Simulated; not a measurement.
A (0001) superlattice of 6 layers of MgSe and 6 of ZnTe (both in the wurtzite type), in-plane lattice that of ZnTe; the cell holds Mg6Se6Zn6Te6 (MgSe and ZnTe held in this type, which need not be the stable form). The layers are 20.1 Å (MgSe) and 21.5 Å (ZnTe) thick, and the averaged potential energy of an electron has a slope of +3.0 MV/cm × e in MgSe.

Level of theory: PBE (plane waves to 420 eV, PAW). Spin–orbit coupling is left out. Its k-point mesh 6×6×1, Fermi–Dirac width 0.01 eV.

What slope would periodicity ask of ZnTe if the potential steps at the two interfaces cancelled, and what drop builds up across MgSe?

The potential must return over a period, so the slope in ZnTe is −(+3.0) × 20.1 / 21.5 = -2.8 MV/cm × e if the steps at the two interfaces cancel. The supercell shows -1.3, so they don't cancel here: one interface has Zn–Se bonds and the other Mg–Te bonds, and the difference between their steps makes up the rest. The drop across MgSe is 0.60 eV.
